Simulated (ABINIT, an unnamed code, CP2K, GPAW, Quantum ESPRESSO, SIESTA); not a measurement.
# Mg₂Sn (Fm-3m, 3 atoms in the cell) computed with different codes at matched settings

Self-consistent single point.

```xyz
3
Lattice="0.0000 3.3807 3.3807 3.3807 0.0000 3.3807 3.3807 3.3807 0.0000" Properties=species:S:1:pos:R:3 pbc="T T T"
Mg     1.6903     1.6903     1.6903
Mg     5.0710     5.0710     5.0710
Sn     0.0000     0.0000     0.0000
```

All programs got the same cell, k-point mesh and kind of occupations (in the unnamed code's words: kpoints.mp_grid.grid = 9 9 9; scf.occupations.method = fermi_dirac; scf.occupations.width = 0.02 eV); potentials, basis and cutoffs are each program's usual ones.

```tsv
code	model	pressure (GPa)	k-points	cutoff
unnamed code	PBE, default PAW files	1.03	35	default
ABINIT	PBE, norm-conserving pseudopotentials (PseudoDojo nc-sr-05 PBE standard)	1.06	35	42 Ha
Quantum ESPRESSO	PBE, SSSP 1.1.2 efficiency (PBE) pseudopotentials	0.91	35	40 Ry
SIESTA	GGA PBE, numerical atomic orbitals DZP, PseudoDojo PBE standard norm-conserving potentials (rewritten from UPF to PSML)	3.10	365	grid 300 Ry
CP2K	PBE, GPW, DZVP-MOLOPT-SR-GTH basis, GTH-PBE potentials (GTH_POTENTIALS)	2.48	365	grid 1000 Ry
GPAW	PBE, GPAW PAW datasets PBE (gpaw-data 1.0.1)	0.91	35	850 eV
```

The spread over the programs that give each value: pressure within 2.19 GPa.

The starting cell has typed, rounded lattice constants, without a prior relaxation at this level. Its lattice was rescaled by a random factor within 2.5 % of one.

Question: Why do the programs differ, and what cannot be compared?

Answer: Differences of this kind can come from the potentials, where these differ, and from what each basis and cutoff leave unconverged. The valence holds different numbers of electrons (unnamed code 34, ABINIT 34, Quantum ESPRESSO 18, SIESTA 34, CP2K 24, GPAW 34). The zero of total energies and Fermi levels follows the potentials and each program's conventions, so they are not compared here. SIESTA and CP2K use small atom-centred bases, whose incompleteness enters pressures, forces and empty levels differently from a plane-wave cutoff. The unnamed code's pressure is given at a fixed set of plane waves, as the other plane-wave codes print theirs. The programs reduce the same mesh by symmetry to different extents, which changes the work and not the result. In the pressure, SIESTA (by 2.13) and CP2K (by 1.51) lie more than 1 GPa from the median of the plane-wave programs.

Left out of this page: Elk and FLEUR (not drawn, or without a comparable value).

Keys are those of the unnamed code.
